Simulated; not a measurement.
**TiAl, response to strain**

The reference is TiAl (space group P4/mmm, No. 123; a = 2.813 Å, c = 4.062 Å; relaxed with 0.1 eV smearing).

Strains are applied to the cell and any free atomic positions relax.

Computed with Kohn–Sham DFT with the r2SCAN functional, run with PAW and 500 eV plane waves, spin-orbit coupling left out.

Candidates:
(a) isotropic strain −2.00 %
(b) isotropic strain −3.00 %
(c) isotropic strain −1.50 %
(d) isotropic strain −0.50 %
(e) isotropic strain −2.50 %

Notes on the quantities. energy relative to the base: free energy F.

### Question
Order them by energy relative to the base, highest first.

### Answer
(b) isotropic strain −3.00 % (+53 meV/atom), (e) isotropic strain −2.50 % (+37 meV/atom), (a) isotropic strain −2.00 % (+23 meV/atom), (c) isotropic strain −1.50 % (+13 meV/atom), (d) isotropic strain −0.50 % (+1.4 meV/atom)

No phonon test of stability was made. The final runs are not spin-polarised.
